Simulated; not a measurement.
The starting structures come from a database of crystals and need not be the phases stable at ambient conditions.

**Evanescent states of MgZnO2 (P3m1, not sure to be the ambient phase, 4 atoms a cell, 12.3 Å³ an atom, -5 GPa at this level) along the normal of (100)**

All values below come from PBEsol (plane waves, PAW).

The gap is the functional's own, uncorrected, and κ follows it; spin-orbit coupling is left out.

Energies count from the valence-band top; κ is the least over a 10×6 mesh across the current.

| E (eV) | κ (1/Å) | where |
|---|---|---|
| 0.04 | 0.057 | Γ |
| 0.14 | 0.094 | Γ |
| 0.23 | 0.116 | Γ |
| 0.32 | 0.132 | Γ |
| 0.41 | ___ | Γ |
| 0.49 | ___ | Γ |
| 0.58 | ___ | Γ |
| 0.68 | ___ | Γ |
| 0.77 | ___ | Γ |
| 0.85 | ___ | Γ |
| 0.94 | ___ | Γ |
| 1.03 | ___ | Γ |
| 1.12 | ___ | Γ |
| 1.22 | ___ | Γ |
| 1.30 | 0.125 | Γ |
| 1.40 | 0.108 | Γ |
| 1.49 | 0.086 | Γ |
| 1.57 | 0.050 | Γ |

Complete the blanks.


- 0.41, κ (1/Å): 0.143
- 0.49, κ (1/Å): 0.152
- 0.58, κ (1/Å): 0.157
- 0.68, κ (1/Å): 0.161
- 0.77, κ (1/Å): 0.162
- 0.85, κ (1/Å): 0.161
- 0.94, κ (1/Å): 0.158
- 1.03, κ (1/Å): 0.154
- 1.12, κ (1/Å): 0.147
- 1.22, κ (1/Å): 0.137
